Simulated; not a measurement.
bixbyite In2O3: the defect O interstitial started as a split pair with O

All values below come from PBE, PAW (plane waves to 420 eV). Cell: 80 sites, 1×1×1 repeats of a cell of 80 atoms; final energies on a 2×2×2 Γ-centred mesh. Site at the start: split with O. Finite-size correction: monopole term and site-potential alignment. Dielectric constants: PBE linear response of the host. Host gap at this level: 0.94 eV. These values are not converged in cell size to better than tenths of an eV. PBE underestimates the host's gap, which shifts levels and can delocalise carriers. Spin–orbit coupling is left out, which matters little here, as the host's band edges are mostly O 2p and In 5s. Each state is the lowest found from its start.

Formation energies E_f are given with the Fermi level at the valence-band maximum. Chemical conditions: In-rich (Δμ(O) = -2.59 eV; only phases computed here count, gases as isolated molecules at 0 K); O-rich (Δμ(O) = 0.00 eV; only phases computed here count, gases as isolated molecules at 0 K). Reference phases: O: O2 molecule in a box.

The name describes the start; the neighbours show where the atoms ended.

Charges with a result: +1, 0, −1, −2. Others weren't obtained, and one of them could lie lower, also by skipping a charge.

```tsv
charge	moment (μB)	point group	largest move off a lattice site (Å)	neighbours of the last O atom of the defect at the end (Å)	image correction with alignment (eV)	E_f, In-rich (eV)	E_f, O-rich (eV)	above the lowest spin state (eV)
+1	1.0	C1	0.32	O 1.38, In 2.20, In 2.27, O 2.53, O 2.76, O 2.86	0.23	4.02	1.43	0.00
0	0.0	C1	0.25	O 1.50, In 2.11, In 2.18	0.00	4.32	1.73	0.00
0	not spin-polarised	C1	0.25	O 1.50, In 2.11, In 2.18	0.00	4.32	1.73	0.00
−1*	quenched	C1	0.25	O 1.50, In 2.11, In 2.19	–	–	–	0.00
−2†	not spin-polarised	–	0.26	O 1.50, In 2.11, In 2.19	0.22	–	–	0.00
```

* At this level the carrier isn't localised at the defect: at charge −1 electrons occupy the conduction band. Such a state is shallow or no state of the defect, and this cell gives it no level.

† Not settled in this cell, so no level is given: charge −2: carriers not clearly localised, level within 0.1 eV of a band edge or past it.

Point groups are those of the whole cell at tolerances of 0.03 and 0.1 Å ("near" where only the looser one holds); none is given for unsettled states.

Starting moments that weren't kept: charge 0 began with 2 μB and ended with 0.0; charge −1 began with 1 μB and ended with 0.0.

Not the lowest form: the same atoms on another site or from another start ended lower, by 1.62 eV at charge −2. The levels below are those of this configuration alone.

Transition levels above the valence-band maximum: ε(+1/0) = 0.30 eV.

Flagged in the runs: a doubtful potential alignment, a host whose relaxation on this sampling wasn't shown to rest, a strain field that reaches the edge of the cell, host ions not shown at rest.
